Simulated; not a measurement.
```xyz
13
Lattice="19.5000 0.0000 0.0000 0.0000 19.5000 0.0000 0.0000 0.0000 2.9374" Properties=species:S:1:pos:R:3 pbc="T T T"
Ag     5.0219     9.7500     0.0000
Ag     7.3167     7.3167     0.0000
Ag     7.3503     9.7500     1.4687
Ag     7.3167    12.1833     0.0000
Ag     9.7500     5.0219     0.0000
Ag     9.7500     7.3503     1.4687
Ag     9.7500     9.7500     0.0000
Ag     9.7500    12.1497     1.4687
Ag     9.7500    14.4781     0.0000
Ag    12.1833     7.3167     0.0000
Ag    12.1497     9.7500     1.4687
Ag    12.1833    12.1833     0.0000
Ag    14.4781     9.7500     0.0000
```

Level of theory: PBE (plane waves to 420 eV, PAW). Mesh 1×1×16. No spin polarisation. Isolated but for its images some 11 Å away. A model structure. It keeps the symmetry and period of its start, so it need not be a minimum against all distortions. Values not marked SOC lack spin–orbit coupling.

**Question.** Say what this body is, and give its properties.

**Answer.** Bare Ag wire along [100], 13 atoms a period. An idealised model, cut from the bulk lattice.
- largest distance between nuclei across the axis: 9.46 Å
- energy over the bulk Ag: +469 meV/atom
- PBE gap: none (under 0.01 eV)
- crossings of the Fermi level between Γ and the zone edge (49 points): 10, each for both spins (ideal conductance 10 × 2e²/h)
- work function (PBE): 4.04 eV
